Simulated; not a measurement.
## Li2O2 (P6₃/mmc, No. 194)

Calculation: LDA (PAW).

Numerical settings: plane-wave cutoff 520 eV, 12×12×6 k mesh (along the axes of the cell as run), Fermi–Dirac smearing 0.01 eV, scalar-relativistic PAW data made under PBE.

Cell (relaxed at this level):

```cif
data_Li4O4
_chemical_formula_sum 'Li4 O4'
_space_group_name_H-M_alt 'P63/mmc'
_space_group_IT_number 194
_space_group_name_Hall '-P 6c 2c'
_cell_length_a 3.05986
_cell_length_b 3.05986
_cell_length_c 7.41061
_cell_angle_alpha 90.000
_cell_angle_beta 90.000
_cell_angle_gamma 120.000
loop_
_atom_site_label
_atom_site_type_symbol
_atom_site_symmetry_multiplicity
_atom_site_Wyckoff_symbol
_atom_site_fract_x
_atom_site_fract_y
_atom_site_fract_z
_atom_site_occupancy
Li1 Li 2 c 0.33333 0.66667 0.25000 1
Li2 Li 2 a 0.00000 0.00000 0.00000 1
O1 O 4 f 0.66667 0.33333 0.14841 1
```

- band gap = 2.33 eV (on the SCF k mesh)
- bulk modulus = 88.7 GPa

Note: the relaxation could not lower the start's symmetry, so the cell can be a saddle point above a distorted one; the bulk modulus is −V dP/dV from two relaxed cells at ±2 % in volume; the volume lies 8 % below that of the published cell.

The computed numbers hold no vibrational or temperature effects.

Computing time: roughly 70 core-seconds.

The program is a quantum-chemistry and plane-wave code.
